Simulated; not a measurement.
WSi2: response to strain

Take WSi2 (space group I4/mmm, No. 139; a = 3.2024 Å, c = 7.8177 Å; relaxed with 0.1 eV smearing) as the base. Axes: x, y, z lie along a, b, c of the conventional cell.

Strains are applied to the cell and any free atomic positions relax.

Computed with Kohn–Sham DFT with the PBEsol functional, run with PAW and 420 eV plane waves, without spin-orbit coupling.

Candidates:
(a) uniaxial strain ε_xx = +2.50 %
(b) uniaxial strain ε_xx = +1.00 %
(c) uniaxial strain ε_xx = −0.50 %
(d) uniaxial strain ε_xx = +1.50 %

Notes on the quantities. energy relative to the base: free energy F.

Order them by energy relative to the base, lowest first.

(c) uniaxial strain ε_xx = −0.50 % (+0.5 meV/atom), (b) uniaxial strain ε_xx = +1.00 % (+1.8 meV/atom), (d) uniaxial strain ε_xx = +1.50 % (+4.0 meV/atom), (a) uniaxial strain ε_xx = +2.50 % (+11 meV/atom)

Stability against distortions was not tested. All final runs are without spin polarisation.
